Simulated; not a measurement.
Consider a 20-atom cell of (La,Ce)(W,Ta)N3 started in the polar rhombohedral perovskite structure, site fractions La 0.500, Ce 0.500, W 0.500, Ta 0.500, short-range order -1.00 in the first shell of the mixed sites (0 is random, a negative value favours unlike neighbours), space group R3 at the end, an ordered arrangement that its symmetry holds. Its start:

```
CeLaTaWN6
1.0
   -2.84707    -1.64376    -4.65418
   -2.84707     4.93127     0.00000
    5.69414     3.28751    -4.65418
La Ce W Ta N
2 2 2 2 12
Direct
  0.43038   0.50000   0.96519
  0.93038   0.00000   0.46519
  0.45150   0.50000   0.47575
  0.95150   0.00000   0.97575
  0.92548   0.50000   0.71274
  0.42548   0.00000   0.21274
  0.92477   0.50000   0.21238
  0.42477   0.00000   0.71238
  0.17269   0.26727   0.16135
  0.67269   0.76727   0.66135
  0.88133   0.44136   0.45271
  0.38133   0.94136   0.95271
  0.11406   0.79137   0.21998
  0.61406   0.29137   0.71998
  0.89040   0.57757   0.94611
  0.39040   0.07756   0.44611
  0.60253   0.71031   0.23398
  0.10253   0.21031   0.73398
  0.68010   0.21213   0.15642
  0.18010   0.71213   0.65642
```

Levels used, each named beside its values: PBE (plane waves to 420 eV, PAW); PBE with spin-orbit coupling (plane waves to 420 eV, PAW); HSE06 (plane waves to 420 eV, PAW). Geometries and values that name no level are of the first. Values not marked SOC have no spin–orbit coupling; the runs are not spin-polarised; cerium has no Hubbard term. Its k-point mesh 4×4×3, Fermi–Dirac width 0.01 eV. HSE06 ran on meshes of its own (3×3×2); its edges and gaps are taken over the mesh and over extra points off it, mostly where PBE has its edges.

Problem. Predict the alloy's volume, bond lengths and gap.

Solution. 
* **volume per atom**: 13.11 Å³
* **La–N bonds**: 2.879 Å on average, from 2.509 to 3.221 (24)
* **Ce–N bonds**: 2.889 Å on average, from 2.428 to 3.346 (24)
* **N–W bonds**: 2.043 Å on average, from 1.918 to 2.168 (12)
* **N–Ta bonds**: 2.097 Å on average, from 1.984 to 2.210 (12)
* **check of the structure type**: not passed: over a tenth of the atoms count other neighbours than the ideal type within 1.2 times their shortest bond (scaled by covalent radii), so no mixing enthalpy is given
* **PBE gap over the mesh and listed points off it**: 0.97 eV
* **HSE06 gap (3×3×2 mesh)**: 2.00 eV
* **PBE+SOC gap over the mesh and listed points off it**: 0.90 eV
